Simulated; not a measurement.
A structure of Y-slab on WTe2 (a run towards one local minimum of the spacing) (WTe2 trigonal-prismatic (1H), a metastable form; facing atoms over hollows or bridges; layers strained to one cell) off equilibrium:

```yaml
crystal:
  lattice:
    - [3.51016, 0.00000, 0.00000]
    - [-1.75508, 3.03989, 0.00000]
    - [0.00000, 0.00000, 32.95000]
  atoms:
    - { symbol: Te, position: [0.66667, 0.33333, 0.27314] }
    - { symbol: W, position: [0.33333, 0.66667, 0.32807] }
    - { symbol: Te, position: [0.66667, 0.33333, 0.38300] }
    - { symbol: Y, position: [0.33333, 0.66667, 0.47102] }
    - { symbol: Y, position: [0.66667, 0.33333, 0.55630] }
    - { symbol: Y, position: [0.33333, 0.66667, 0.64158] }
    - { symbol: Y, position: [0.66667, 0.33333, 0.72686] }
```

Method: PBE+D3(BJ) (plane waves to 420 eV, PAW). No spin–orbit coupling. Its k-point mesh 15×15×1, Fermi–Dirac width 0.05 eV. A dipole correction is on.

Q: What forces act on the atoms (eV/Å, in the order given)?

A: 
| atom | Fx | Fy | Fz |
|---|---|---|---|
| Te1 | 0.000 | 0.000 | -0.221 |
| W2 | 0.000 | 0.000 | -0.149 |
| Te3 | 0.000 | 0.000 | 0.990 |
| Y4 | 0.000 | 0.000 | -0.569 |
| Y5 | 0.000 | 0.000 | -0.225 |
| Y6 | 0.000 | 0.000 | 0.158 |
| Y7 | 0.000 | 0.000 | 0.017 |
